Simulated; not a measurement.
Terminations of the (0001) surface of 4H silicon carbide (Si plane on top), measured from the surface 'H on every top atom'. Atoms come from or go to: Au: fcc Au, C: graphite, F: ½ F2(g), Ga: alpha gallium, H: ½ H2(g), In: tetragonal indium, Pb: fcc Pb, Si: silicon, Sn: beta tin. ΔE is the energy of forming the row's surface from that one (negative: more stable at these reservoirs); the vacuum level's shift is aligned on the shared bottom. No zero-point or thermal terms. These are constructed structures in small cells; real faces may alloy, dewet or reconstruct in larger ones, and not all known structures of the face are among them. Slabs of about 10 Å, Fermi-Dirac smearing of 0.025 eV. Bottom of the slabs: H caps. Relaxed from the named starts with such symmetry as they have, on meshes of like density; energies extrapolated to zero smearing; spin only where a row says so; no spin-orbit coupling, no U. Brackets mark spin-polarised runs, whose order is one that fits the cell. Where a second, spin-polarised start was run, the lower counts. A dash marks a value that is undefined for that row (no clear gap, or no work function of a gapped slab) or was not read reliably on its mesh.

Method: PBE (plane waves to 420 eV, PAW).

| surface | atoms added per 1x1 | ΔE per 1x1 (eV) | slab gap (eV) | shift of the vacuum level (eV) | work function (eV) |
|---|---|---|---|---|---|
| (√3x√3)R30° Sn adatom at T4 [spin, 1.0 μB a cell] | -1 H, +0.333 Sn | 0.98 | – | -0.48 | – |
| (√3x√3)R30° Si adatom at T4 [spin, 1.0 μB a cell] | -1 H, +0.333 Si | 1.14 | 0.42 | -0.01 | – |
| (√3x√3)R30° In adatom at H3 | -1 H, +0.333 In | 1.16 | ___ | -1.36 | – |
| H on every top atom | none | 0.00 | – | 0.00 | – |
| (√3x√3)R30° Ga adatom at H3 | +0.333 Ga, -1 H | 1.13 | ___ | -1.03 | – |
| 2x2 cell from a buckled start [spin, 4.0 μB a cell] | -1 H | 1.55 | – | 0.27 | – |
| (√3x√3)R30° Au adatom at H3 | +0.333 Au, -1 H | ___ | – | -0.27 | 4.56 |
| relaxed from the ideal Si-terminated 1x1 [spin, 1.0 μB a cell] | -1 H | 1.55 | – | 0.27 | – |
| (√3x√3)R30° Pb adatom at T4 [spin, 1.0 μB a cell] | -1 H, +0.333 Pb | 1.04 | – | -0.83 | – |
| F on every top atom | +1 F, -1 H | -3.84 | – | 2.44 | – |
| C trimer, 2x2 | +0.75 C, -1 H | 2.23 | – | 0.12 | 4.55 |

**Question.** Complete the blanks.

**Answer.** 
- (√3x√3)R30° In adatom at H3, slab gap (eV): 0.78
- (√3x√3)R30° Ga adatom at H3, slab gap (eV): 1.23
- (√3x√3)R30° Au adatom at H3, ΔE per 1x1 (eV): 1.36
